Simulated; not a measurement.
Here is the system:

```
KNbO3
1.0
    3.97915     0.00000     0.00000
    0.00000     3.97915     0.00000
    0.00000     0.00000     4.13920
Nb K O
1 1 3
Direct
  0.50000   0.50000   0.45463
  0.00000   0.00000   0.93702
  0.50000   0.50000   0.89861
  0.50000   0.00000   0.40787
  0.00000   0.50000   0.40787
```

No spin polarisation.

Method: r2SCAN (PAW, no spin-orbit coupling), earlier PAW set. Γ-centred 8×8×8 mesh, Fermi–Dirac width 0.05 eV.

Problem. Predict the width of the top valence band, band gap, smallest direct gap and gap character.

Solution. 
- Width of the top valence band = 1.44 eV
- Band gap = 2.00 eV
- Smallest direct gap = 2.91 eV
- Gap character = indirect, A → Γ

Load acts through the strain it causes; cell and atoms are relaxed under it. No phonon test of stability was made. The cell was made from KNbO3 (space group P4mm, No. 99) by this change: pressure −1 GPa. This is not the structure that KNbO3 has at room temperature and ambient pressure.
